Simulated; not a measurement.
Consider MgTe in the zinc blende structure (space group F-43m, No. 216; a = 6.4384 Å). Axes: x, y, z lie along the cube axes.

Level of theory: PBEsol, PAW, 420 eV (no SOC), earlier PAW set.

Base values:

| Property | Result |
|---|---|
| Valence-band top at Γ | 0.00, 0.00, 0.00 eV |
| Shortest interatomic distance | 2.788 Å |

The change: the cell is compressed by 1.26 % along x with no lateral relaxation, atoms relaxed at fixed cell.

How does this affect the valence-band top at Γ?

The valence-band top at Γ (three highest levels, from the VBM) becomes 0.00, -0.03, -0.03 eV (base: 0.00, 0.00, 0.00 eV).

Predict the new energy relative to the base.

The energy rises by 0.8 meV/atom.

What does the calculation give for the stress after the change?

The stress (xx, yy, zz, yz, xz, xy; compression positive) is (0.58, 0.42, 0.42, 0.00, 0.00, 0.00) GPa.

What happens to the shortest interatomic distance?

The shortest interatomic distance decreases by 0.012 Å to 2.776 Å.

With Te present, leaving out spin-orbit coupling can change the band edges. The levels and masses belong to the bands next to the band gap. The cells carry an imposed strain or load. Whether these cells are dynamically stable was not tested.
